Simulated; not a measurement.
Start of a relaxation of (BN)3/(BeO)5 wurtzite (10-10) superlattice on BeO (BN held in this type, which need not be the stable form):

```
CELL_PARAMETERS angstrom
      2.71182     0.00000     0.00000
      0.00000     4.40451     0.00000
      0.00000     0.00000    18.16779
ATOMIC_POSITIONS crystal
  B  0.00000 0.00000 0.00000
  N  0.00000 0.37600 0.00000
  B  0.50000 0.50000 0.03930
  N  0.50000 0.87600 0.03930
  B  0.50000 0.00000 0.11789
  N  0.50000 0.37600 0.11789
  B  0.00000 0.50000 0.15719
  N  0.00000 0.87600 0.15719
  B  0.00000 0.00000 0.23578
  N  0.00000 0.37600 0.23578
  B  0.50000 0.50000 0.27508
  N  0.50000 0.87600 0.27508
  Be 0.50000 0.00000 0.35746
  O  0.50000 0.37600 0.35746
  Be 0.00000 0.50000 0.40055
  O  0.00000 0.87600 0.40055
  Be 0.00000 0.00000 0.48673
  O  0.00000 0.37600 0.48673
  Be 0.50000 0.50000 0.52982
  O  0.50000 0.87600 0.52982
  Be 0.50000 0.00000 0.61599
  O  0.50000 0.37600 0.61599
  Be 0.00000 0.50000 0.65908
  O  0.00000 0.87600 0.65908
  Be 0.00000 0.00000 0.74526
  O  0.00000 0.37600 0.74526
  Be 0.50000 0.50000 0.78835
  O  0.50000 0.87600 0.78835
  Be 0.50000 0.00000 0.87453
  O  0.50000 0.37600 0.87453
  Be 0.00000 0.50000 0.91761
  O  0.00000 0.87600 0.91761
```

Calculation: PBE (plane waves to 420 eV, PAW). No spin–orbit coupling. Its k-point mesh 9×6×2, Fermi–Dirac width 0.01 eV.

Held fixed: cell quantities a, b, angles; free forces relaxed under 0.02 eV/Å.

Question: What does it relax into, and how much energy is released?

Answer: The energy falls by 0.495 eV, and the end has space group Pmn2_1, which the start had and the run cannot lower.

```
CELL_PARAMETERS angstrom
      2.71182     0.00000     0.00000
      0.00000     4.40451     0.00000
      0.00000     0.00000    18.33964
ATOMIC_POSITIONS crystal
  B  0.00000 0.99857 0.99930
  N  0.00000 0.35687 0.00103
  B  0.50000 0.48273 0.03841
  N  0.50000 0.86295 0.03575
  B  0.50000 0.98710 0.11699
  N  0.50000 0.36313 0.11936
  B  0.00000 0.48710 0.15809
  N  0.00000 0.86313 0.15572
  B  0.00000 0.98273 0.23667
  N  0.00000 0.36295 0.23932
  B  0.50000 0.49857 0.27577
  N  0.50000 0.85687 0.27405
  Be 0.50000 0.99606 0.35943
  O  0.50000 0.38606 0.35756
  Be 0.00000 0.51035 0.40204
  O  0.00000 0.88462 0.40441
  Be 0.00000 0.00710 0.48851
  O  0.00000 0.38545 0.48706
  Be 0.50000 0.50822 0.53039
  O  0.50000 0.88551 0.53144
  Be 0.50000 0.00771 0.61651
  O  0.50000 0.38556 0.61570
  Be 0.00000 0.50771 0.65857
  O  0.00000 0.88556 0.65937
  Be 0.00000 0.00822 0.74468
  O  0.00000 0.38551 0.74363
  Be 0.50000 0.50710 0.78657
  O  0.50000 0.88545 0.78802
  Be 0.50000 0.01035 0.87304
  O  0.50000 0.38462 0.87067
  Be 0.00000 0.49606 0.91565
  O  0.00000 0.88606 0.91752
```
